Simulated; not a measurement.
**Li2S: stress against strain**

Li2S (antifluorite, Fm-3m, 15.069 Å³/atom at rest) under an equal strain ε in the (111) plane with the normal axis free, as in a coherent film. PBEsol in a plane-wave DFT program (PAW, default set), 420 eV, 10×10×10 Γ-centred mesh, Fermi-Dirac smearing 0.05 eV; ions are relaxed within the symmetry of each cell. Stress is positive for a compressed cell.

Here s stands for strain and y for stress xx.

| strain (%) | stress xx (GPa) |
|---|---|
| -1.25 | 1.30 |
| -0.83 | 0.85 |
| -0.42 | 0.42 |
| 0.00 | 0.00 |
| 0.42 | -0.41 |
| 0.83 | -0.79 |
| 1.25 | -1.17 |
| 2.50 | ? |

Fit y of the 7 rows that show it with a straight line. Means: s 0, y 0.029. About the means, the sum of products is -4.7973 and the sum of squares of s is 4.8556; the slope is their ratio. Least squares gives y = 0.029 - 0.9880·s. Residuals (row less fit): 0.036, 0.001, -0.024, -0.029, -0.024, 0.001, 0.036; standard error 0.030 (degrees of freedom: 5). The slope gives the biaxial elastic modulus of this plane = 99 ± 1.4 GPa.

### Question
What does the fit predict for y at s = 2.50, and how far is the calculated value from it?

### Answer
y = 0.029 - 0.9880 × 2.50 = -2.441 GPa. The calculation gives -2.21 GPa, 0.231 GPa above the prediction (6.6 % of the range of y in the table). The row lies outside the fitted rows, so this is an extrapolation. From the scatter of the fitted rows alone, a prediction at this place has a standard error of 0.047 GPa, so the miss is 4.9 times that.

One order more, fitted to all 13 runs of the series, follows each within 0.01, so the miss is the next term of a smooth law. Rows are the converged runs of the series near zero and its far end; series whose fitted rows scatter by over a few per cent of the range, as at a crossing or softening among them, aren't shown in this form. Most that stay on the fit to the last digits aren't either.
